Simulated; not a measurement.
```xyz
18
Lattice="2.4886 0.0000 0.0000 -1.2443 2.1552 0.0000 0.0000 0.0000 36.6477" Properties=species:S:1:pos:R:3 pbc="T T T"
Ni     0.0000     0.0000     0.0011
Ni     0.0000     2.8735     2.0402
Ni     0.0000     1.4368     4.0720
Ni     0.0000     0.0000     6.1037
Ni     0.0000     2.8735     8.1428
Ni     0.0000     0.0000    10.1799
Ni     0.0000     1.4368    12.2170
Ni     0.0000     0.0000    14.2561
Ni     0.0000     2.8735    16.2879
Ni     0.0000     1.4368    18.3196
Ni     0.0000     0.0000    20.3587
Ni     0.0000     1.4368    22.3958
Ni     0.0000     2.8735    24.4329
Ni     0.0000     1.4368    26.4720
Ni     0.0000     0.0000    28.5038
Ni     0.0000     2.8735    30.5355
Ni     0.0000     1.4368    32.5746
Ni     0.0000     2.8735    34.6117
```
Starting moments (μB, in the order of the record's atoms Ni Ni Ni Ni Ni Ni Ni Ni Ni Ni Ni Ni Ni Ni Ni Ni Ni Ni): 0.7 0.7 0.7 0.7 0.7 0.7 0.7 0.7 0.7 0.7 0.7 0.7 0.7 0.7 0.7 0.7 0.7 0.7.

Calculation: PBE (plane waves to 420 eV, PAW). Spin–orbit coupling is left out. Its k-point mesh 27×27×3, Fermi–Dirac width 0.1 eV.

### Question
Which polytype is this, and how does it compare with the cubic form?

### Answer
Ni 18R (hccchc), stacking ACBACABACBABCBACBC, hexagonality 33 %, space group R-3m (a stacking that need not occur in nature; started ferromagnetic); +8 meV/atom against 3C, layer spacing over a = 0.8181 (ideal 0.8165).
